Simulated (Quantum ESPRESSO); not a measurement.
Worked example: self-consistent single point of HfMg14Cd (Amm2, 16 atoms in the cell) in Quantum ESPRESSO

Method: LDA (PZ), GBRV 1.5 ultrasoft (LDA) pseudopotentials (plane waves; Quantum ESPRESSO 7.5).

This input was run:

```fortran
&control
 calculation = 'scf'
 prefix = 'hfmg14cd'
 outdir = './out'
 pseudo_dir = './'
 tprnfor = .true.
 tstress = .true.
/
&system
 ibrav = 0
 nat = 16
 ntyp = 3
 ecutwfc = 40
 ecutrho = 320
 occupations = 'smearing'
 smearing = 'methfessel-paxton'
 degauss = 0.0147
/
&electrons
 conv_thr = 1.0d-10
 mixing_beta = 0.7
/
ATOMIC_SPECIES
Mg    24.3050  mg_lda_v1.4.uspp.F.UPF
Hf   178.4900  hf_lda_v1.uspp.F.UPF
Cd   112.4140  cd_lda_v1.uspp.F.UPF
CELL_PARAMETERS angstrom
  10.1556000000     0.0000000000     0.0000000000
   0.0000000000     3.1763150000     5.5610900000
   0.0000000000    -3.1763150000     5.5610900000
ATOMIC_POSITIONS crystal
Mg    0.0000000000    0.1668300000    0.1668300000
Mg    0.0000000000    0.6666400000    0.6666400000
Mg    0.5000000000    0.1648800000    0.6716400000
Mg    0.5000000000    0.6716400000    0.1648800000
Mg    0.0000000000    0.1671800000    0.6662800000
Mg    0.0000000000    0.6662800000    0.1671800000
Mg    0.2520700000    0.3373700000    0.8309900000
Mg    0.7479300000    0.8309900000    0.3373700000
Mg    0.7479300000    0.3373700000    0.8309900000
Mg    0.2520700000    0.8309900000    0.3373700000
Mg    0.2527500000    0.3329100000    0.3329100000
Mg    0.7472500000    0.3329100000    0.3329100000
Mg    0.2505800000    0.8309200000    0.8309200000
Mg    0.7494200000    0.8309200000    0.8309200000
Hf    0.5000000000    0.6683700000    0.6683700000
Cd    0.5000000000    0.1637900000    0.1637900000
K_POINTS automatic
2 3 3  0 0 0
```

Log, with long lists cut:

```
     Message from routine setup:
     using ibrav=0 with symmetry is DISCOURAGED, use correct ibrav instead
     G-vector sticks info
     --------------------
     sticks:   dense  smooth     PW     G-vecs:    dense   smooth      PW
     Sum        5913    2961    825               234137    82791   12343

     bravais-lattice index     =            0
     lattice parameter (alat)  =      19.1913  a.u.
     unit-cell volume          =    2421.1164 (a.u.)^3
     number of atoms/cell      =           16
     number of atomic types    =            3
     number of electrons       =       164.00
     number of Kohn-Sham states=           98
     kinetic-energy cutoff     =      40.0000  Ry
     charge density cutoff     =     320.0000  Ry
     scf convergence threshold =      1.0E-10
     mixing beta               =       0.7000
     number of iterations used =            8  plain     mixing
     Exchange-correlation= SLA  PZ   NOGX NOGC
                           (   1   1   0   0   0   0   0)

     crystal axes: (cart. coord. in units of alat)
               a(1) = (   1.000000   0.000000   0.000000 )
               a(2) = (   0.000000   0.312765   0.547589 )
               a(3) = (   0.000000  -0.312765   0.547589 )

     reciprocal axes: (cart. coord. in units 2 pi/alat)
               b(1) = (  1.000000  0.000000 -0.000000 )
               b(2) = ( -0.000000  1.598645  0.913094 )
               b(3) = (  0.000000 -1.598645  0.913094 )

     ./mg_lda_v1.4.uspp.F.UPF
     Pseudo is Ultrasoft, Zval = 10.0
     Using radial grid of  821 points,  7 beta functions with:
     Q(r) pseudized with  8 coefficients,  rinner =    1.200   1.200   1.200
                                                       1.200   1.200

     ./hf_lda_v1.uspp.F.UPF
     Pseudo is Ultrasoft + core correction, Zval = 12.0
     Using radial grid of  921 points,  8 beta functions with:
   [... lines left out ...]
        15        Hf     tau(  15) = (   0.5000000   0.0000000   0.7319835  )
        16        Cd     tau(  16) = (   0.5000000   0.0000000   0.1793790  )

     number of k points=     8  Methfessel-Paxton smearing, width (Ry)=  0.0147
                       cart. coord. in units 2pi/alat
        k(    1) = (   0.0000000   0.0000000   0.0000000), wk =   0.1111111
        k(    2) = (   0.0000000  -0.5328817   0.3043648), wk =   0.4444444
        k(    3) = (   0.0000000   0.0000000   0.6087296), wk =   0.2222222
        k(    4) = (   0.0000000   1.0657633  -0.0000000), wk =   0.2222222
        k(    5) = (  -0.5000000   0.0000000   0.0000000), wk =   0.1111111
        k(    6) = (  -0.5000000  -0.5328817   0.3043648), wk =   0.4444444
        k(    7) = (  -0.5000000   0.0000000   0.6087296), wk =   0.2222222
        k(    8) = (  -0.5000000   1.0657633  -0.0000000), wk =   0.2222222

     Dense  grid:   234137 G-vectors     FFT dimensions: ( 120,  72,  72)

     Smooth grid:    82791 G-vectors     FFT dimensions: (  80,  50,  50)

     Initial potential from superposition of free atoms

     starting charge     157.2971, renormalised to     164.0000

     negative rho (up, down):  1.329E-01 0.000E+00
     Self-consistent Calculation

     iteration #  1     ecut=    40.00 Ry     beta= 0.70
     Davidson diagonalization with overlap
     ethr =  1.00E-02,  avg # of iterations =  6.8

     negative rho (up, down):  1.209E-01 0.000E+00

     total energy              =   -1998.50010100 Ry
     estimated scf accuracy    <      35.28097864 Ry

     iteration #  2     ecut=    40.00 Ry     beta= 0.70
     Davidson diagonalization with overlap
     ethr =  1.00E-02,  avg # of iterations =  9.5

     negative rho (up, down):  1.089E-01 0.000E+00

     total energy              =   -1984.59105280 Ry
     estimated scf accuracy    <     515.01036805 Ry

     iteration #  3     ecut=    40.00 Ry     beta= 0.70
     Davidson diagonalization with overlap
     ethr =  1.00E-02,  avg # of iterations =  6.8

     negative rho (up, down):  1.185E-01 0.000E+00

     total energy              =   -2023.19348957 Ry
     estimated scf accuracy    <      16.58040709 Ry

   [... 11 blocks of this kind left out ...]

     iteration # 15     ecut=    40.00 Ry     beta= 0.70
     Davidson diagonalization with overlap
     ethr =  1.50E-12,  avg # of iterations =  4.2

     negative rho (up, down):  1.321E-01 0.000E+00

     total energy              =   -2023.90154077 Ry
     estimated scf accuracy    <          1.9E-10 Ry

     iteration # 16     ecut=    40.00 Ry     beta= 0.70
     Davidson diagonalization with overlap
     ethr =  1.13E-13,  avg # of iterations =  3.0

     negative rho (up, down):  1.321E-01 0.000E+00
     End of self-consistent calculation

          k = 0.0000 0.0000 0.0000 ( 10323 PWs)   bands (ev):

   -69.2215 -69.2215 -69.0484 -69.0392 -69.0381 -68.9981 -68.9384 -68.9384
   -68.9373 -68.9373 -68.8491 -68.8491 -68.7836 -68.7825 -56.1661 -36.6580
   -36.6579 -36.6562 -36.6561 -36.6527 -36.6526 -36.4997 -36.4873 -36.4832
   -36.4808 -36.4767 -36.4751 -36.4683 -36.4655 -36.4640 -36.4344 -36.4311
   -36.4306 -36.3876 -36.3872 -36.3814 -36.3809 -36.3798 -36.3795 -36.3746
   -36.3744 -36.3631 -36.3626 -36.3558 -36.3557 -36.2926 -36.2924 -36.2916
   -36.2913 -36.2716 -36.2715 -36.2432 -36.2337 -36.2327 -36.2300 -36.1895
   -36.1832 -24.8076 -24.7719 -24.7353  -2.3571  -2.3314  -2.3302  -2.2837
    -2.2821  -0.8960   0.5214   0.7321   3.4059   3.8994   3.9876   4.0250
     4.1904   4.1911   4.7407   4.9292   4.9686   5.0898   5.1003   5.1582
     5.1860   5.2914   5.3450   5.3870   5.5713   5.6290   5.9198   6.0937
     7.6196   7.6897   8.3812   8.4518   8.7681   9.0044   9.1320   9.3966
     9.7610   9.7770

          k = 0.0000-0.5329 0.3044 ( 10356 PWs)   bands (ev):

   -69.2215 -69.2215 -69.0484 -69.0389 -69.0384 -68.9981 -68.9382 -68.9381
   -68.9376 -68.9376 -68.8491 -68.8491 -68.7833 -68.7828 -56.1661 -36.6579
   -36.6578 -36.6560 -36.6559 -36.6527 -36.6526 -36.4997 -36.4840 -36.4800
   -36.4774 -36.4763 -36.4755 -36.4708 -36.4690 -36.4657 -36.4344 -36.4328
   -36.4312 -36.3842 -36.3839 -36.3806 -36.3805 -36.3801 -36.3800 -36.3769
   -36.3768 -36.3617 -36.3615 -36.3580 -36.3578 -36.2930 -36.2928 -36.2918
   -36.2915 -36.2717 -36.2717 -36.2398 -36.2334 -36.2330 -36.2329 -36.1881
   -36.1849 -24.8076 -24.7726 -24.7355  -2.3519  -2.3332  -2.2885  -2.2774
    -2.2728  -0.3224   1.0396   1.2620   1.4151   2.6740   2.8386   2.9311
     3.0916   4.1061   4.2694   4.3649   4.4865   5.1928   5.1967   5.6036
     6.1101   6.3295   6.5605   6.7002   6.7520   7.1879   7.3687   7.5858
     7.7294   8.1674   8.3808   8.5414   8.6853   8.9380   9.0671   9.3544
     9.5299   9.6549

   [... 6 blocks of this kind left out ...]

     the Fermi energy is     6.2457 ev

!    total energy              =   -2023.90154077 Ry
   [... lines left out ...]
     atom    5 type  1   force =     0.00000000   -0.00029655   -0.00017707
     atom    6 type  1   force =     0.00000000    0.00029655   -0.00017707
     atom    7 type  1   force =     0.00616260    0.00105566    0.00082615
     atom    8 type  1   force =    -0.00616260   -0.00105566    0.00082615
     atom    9 type  1   force =    -0.00616260    0.00105566    0.00082615
     atom   10 type  1   force =     0.00616260   -0.00105566    0.00082615
     atom   11 type  1   force =     0.00294590    0.00000000   -0.00169884
     atom   12 type  1   force =    -0.00294590   -0.00000000   -0.00169884
     atom   13 type  1   force =     0.00392720    0.00000000   -0.00205286
     atom   14 type  1   force =    -0.00392720    0.00000000   -0.00205286
     atom   15 type  2   force =     0.00000000    0.00000000    0.00242806
     atom   16 type  3   force =     0.00000000    0.00000000   -0.00116883

     Total force =     0.015376     Total SCF correction =     0.000032

     negative rho (up, down):  1.321E-01 0.000E+00
          total   stress  (Ry/bohr**3)                   (kbar)     P=      -25.84
  -0.00015260   0.00000000   0.00000000          -22.45        0.00        0.00
   0.00000000  -0.00019918   0.00000000            0.00      -29.30        0.00
   0.00000000   0.00000000  -0.00017528            0.00        0.00      -25.78

   JOB DONE.
```

The run converged in 16 iterations.

The starting cell comes from a database of computed structures (which also holds hypothetical and non-ambient phases and stackings), without a prior relaxation at this level.

Cost on one core of a shared machine: roughly 5 min.
